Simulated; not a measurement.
Start of a relaxation of (SnSe)6/(YAs)6 rock salt (001) superlattice on SnSe (SnSe and YAs held in this type, which need not be the stable form):

```xyz
24
Lattice="4.2886 0.0000 0.0000 0.0000 4.2886 0.0000 0.0000 0.0000 35.1747" Properties=species:S:1:pos:R:3 pbc="T T T"
Sn     0.0000     0.0000     0.0000
Se     2.1443     2.1443     0.0000
Sn     2.1443     2.1443     3.0289
Se     0.0000     0.0000     3.0289
Sn     0.0000     0.0000     6.0579
Se     2.1443     2.1443     6.0579
Sn     2.1443     2.1443     9.0868
Se     0.0000     0.0000     9.0868
Sn     0.0000     0.0000    12.1158
Se     2.1443     2.1443    12.1158
Sn     2.1443     2.1443    15.1447
Se     0.0000     0.0000    15.1447
Y      0.0000     0.0000    18.0759
As     2.1443     2.1443    18.0759
Y      2.1443     2.1443    20.9095
As     0.0000     0.0000    20.9095
Y      0.0000     0.0000    23.7430
As     2.1443     2.1443    23.7430
Y      2.1443     2.1443    26.5765
As     0.0000     0.0000    26.5765
Y      0.0000     0.0000    29.4100
As     2.1443     2.1443    29.4100
Y      2.1443     2.1443    32.2435
As     0.0000     0.0000    32.2435
```

Computed with PBE (plane waves to 420 eV, PAW). Spin–orbit coupling is left out. Its k-point mesh 9×9×1, Fermi–Dirac width 0.05 eV.

Held fixed: cell quantities a, b, angles; free forces relaxed under 0.02 eV/Å.

### Question
What does it relax into, and how much energy is released?

### Answer
The energy falls by 0.194 eV, and the end has space group P4/nmm, which the start had and the run cannot lower.

```xyz
24
Lattice="4.2886 0.0000 0.0000 0.0000 4.2886 0.0000 0.0000 0.0000 35.8712" Properties=species:S:1:pos:R:3 pbc="T T T"
Sn     0.0000     0.0000    -0.1970
Se     2.1443     2.1443    -0.1376
Sn     2.1443     2.1443     3.2329
Se     0.0000     0.0000     3.2000
Sn     0.0000     0.0000     6.0559
Se     2.1443     2.1443     6.0903
Sn     2.1443     2.1443     9.3887
Se     0.0000     0.0000     9.3543
Sn     0.0000     0.0000    12.2117
Se     2.1443     2.1443    12.2446
Sn     2.1443     2.1443    15.6416
Se     0.0000     0.0000    15.5822
Y      0.0000     0.0000    18.4491
As     2.1443     2.1443    18.4459
Y      2.1443     2.1443    21.3495
As     0.0000     0.0000    21.3360
Y      0.0000     0.0000    24.2185
As     2.1443     2.1443    24.2167
Y      2.1443     2.1443    27.0972
As     0.0000     0.0000    27.0991
Y      0.0000     0.0000    29.9662
As     2.1443     2.1443    29.9797
Y      2.1443     2.1443    32.8667
As     0.0000     0.0000    32.8698
```
